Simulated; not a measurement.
Start of a relaxation of fcc Pd (1 1 1) on 3C silicon carbide (1 1 1) (film strained to the substrate, faces as cut), prepared with a machine-learned potential:

```xyz
52
Lattice="5.3644 0.0000 0.0100 -2.6822 4.6457 -0.0092 1.1636 -2.2163 24.5502" Properties=species:S:1:pos:R:3 pbc="T T T"
C      0.0021     0.1602     1.6844
C      2.6810     1.7075     1.8590
C     -0.0032     3.2663     1.8541
C     -0.9187     1.7067     4.3196
C      1.7626     3.2849     4.3207
C      1.7365     0.1731     4.3242
C     -1.8381     3.2871     6.8347
C      3.5214     0.1929     6.8473
C      0.8451     1.7443     6.8406
C     -0.0570     0.2026     9.3618
C      2.6252     1.7522     9.3685
C     -0.0563     3.3001     9.3616
C     -0.9384     1.7447    11.8754
C      1.7424     3.2931    11.8803
C      1.7435     0.1971    11.8785
C     -1.8218     3.2836    14.3768
C      3.5300     0.1922    14.3977
C      0.8614     1.7441    14.3941
Si    -1.7418     3.1917     1.1321
Si     3.5165     0.1624     1.1697
Si     0.9371     1.7736     1.1521
Si    -0.0315     0.1715     3.6342
Si     2.6515     1.7198     3.7325
Si    -0.0321     3.2690     3.7263
Si    -0.9403     1.7348     6.2130
Si     1.7417     3.2940     6.2154
Si     1.7322     0.1906     6.2182
Si    -1.8439     3.2989     8.7317
Si     3.5185     0.2031     8.7443
Si     0.8379     1.7517     8.7376
Si    -0.0466     0.1963    11.2609
Si     2.6372     1.7469    11.2683
Si    -0.0449     3.2932    11.2616
Si    -0.9239     1.7266    13.7879
Si     1.7543     3.2964    13.7927
Si     1.7469     0.1929    13.7875
Pd     2.7667     0.1643    16.3707
Pd     0.0317     0.1688    16.0887
Pd     1.3710     2.4453    16.3423
Pd    -1.3078     2.5313    16.2945
Pd     5.4855    -1.3768    18.7077
Pd     2.8016    -1.3806    18.7315
Pd     4.1570     0.9501    18.6639
Pd     1.4681     0.9339    18.7374
Pd     0.1080     1.7443    21.0897
Pd     2.8013     1.7497    21.1220
Pd     1.4508    -0.5886    21.1710
Pd     4.1348    -0.5682    21.0527
Pd     2.6869     0.2390    23.5272
Pd    -0.0032     0.2808    23.5025
Pd     1.3809     2.5823    23.4466
Pd    -1.3325     2.5843    23.8105
```

Method: PBE (plane waves to 420 eV, PAW). No spin–orbit coupling; the runs are not spin-polarised. Its k-point mesh 6×6×1, Fermi–Dirac width 0.05 eV.

Held fixed: cell quantities a, b, gamma; free forces relaxed under 0.04 eV/Å.

Q: What does it relax into, and how much energy is released?

A: The energy falls by 0.418 eV, and the end has space group P1.

```xyz
52
Lattice="5.3644 0.0000 0.0134 -2.6822 4.6457 -0.0160 1.1791 -2.2432 24.6331" Properties=species:S:1:pos:R:3 pbc="T T T"
C      0.0217     0.1533     1.7480
C      2.7028     1.7011     1.8286
C      0.0201     3.2505     1.8184
C     -0.8760     1.7028     4.3268
C      1.8062     3.2597     4.3301
C      1.7994     0.1584     4.3365
C     -1.7780     3.2587     6.8500
C      3.5831     0.1633     6.8696
C      0.9042     1.7139     6.8599
C      0.0022     0.1682     9.3835
C      2.6848     1.7170     9.3954
C      0.0027     3.2656     9.3860
C     -0.8942     1.7168    11.9078
C      1.7881     3.2758    11.9131
C      1.7764     0.1741    11.9174
C     -1.7876     3.2656    14.3774
C      3.5526     0.1785    14.3938
C      0.8921     1.7376    14.3957
Si    -1.7524     3.2212     1.1245
Si     3.5724     0.1520     1.1560
Si     0.9311     1.7276     1.1360
Si     0.0184     0.1571     3.6940
Si     2.6992     1.7061     3.7202
Si     0.0168     3.2538     3.7101
Si    -0.8817     1.7078     6.2321
Si     1.8004     3.2623     6.2356
Si     1.7954     0.1623     6.2418
Si    -1.7834     3.2633     8.7558
Si     3.5791     0.1672     8.7753
Si     0.8988     1.7168     8.7658
Si    -0.0024     0.1719    11.2898
Si     2.6797     1.7206    11.3044
Si    -0.0023     3.2702    11.2954
Si    -0.8976     1.7211    13.8367
Si     1.7832     3.2779    13.8430
Si     1.7762     0.1791    13.8441
Pd     2.7765     0.1887    16.3927
Pd     0.0251     0.1917    16.4922
Pd     1.3237     2.4507    16.3902
Pd    -1.3616     2.5736    16.3707
Pd     5.3537    -1.3544    18.8065
Pd     2.6834    -1.3516    18.7980
Pd     4.0301     0.9886    18.7903
Pd     1.3538     0.9613    18.8232
Pd    -0.0162     1.7631    21.1839
Pd     2.6831     1.7575    21.1708
Pd     1.3333    -0.5712    21.2006
Pd     4.0170    -0.5659    21.1564
Pd     2.6590     0.2097    23.5653
Pd    -0.0222     0.2259    23.5604
Pd     1.3446     2.5403    23.5313
Pd    -1.3506     2.5404    23.6734
```
